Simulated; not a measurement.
Data:

```xyz
2
Lattice="0.0000 2.3168 2.1777 2.3168 0.0000 2.1777 2.3168 2.3168 0.0000" Properties=species:S:1:pos:R:3 pbc="T T T"
Zn     0.0000     0.0000     0.0000
O      3.4752     3.4752     3.2665
```

Method: PBEsol with spin-orbit coupling, rigid bands (plane waves, PAW). Condition of this run: uniaxial stress zz = 2 GPa (compression positive) (the target of the relaxation). Cell: cell and atoms relaxed with PBEsol, then loaded as said.

### Question
What conductivity effective mass do dilute electrons have at 300 K?

### Answer
0.148 (x), 0.148 (y), 0.122 (z) mₑ.

### Question
Predict the hole conductivity mass (n e² τ/σ) at 300 K, by direction if it differs.

### Answer
1.43 (x), 1.43 (y), 0.60 (z) mₑ.

### Question
And the band gap?

### Answer
0.51 eV at this level; semilocal functionals usually fall short of the measured gap.

Rigid bands, one relaxation time for all states, no polarons.
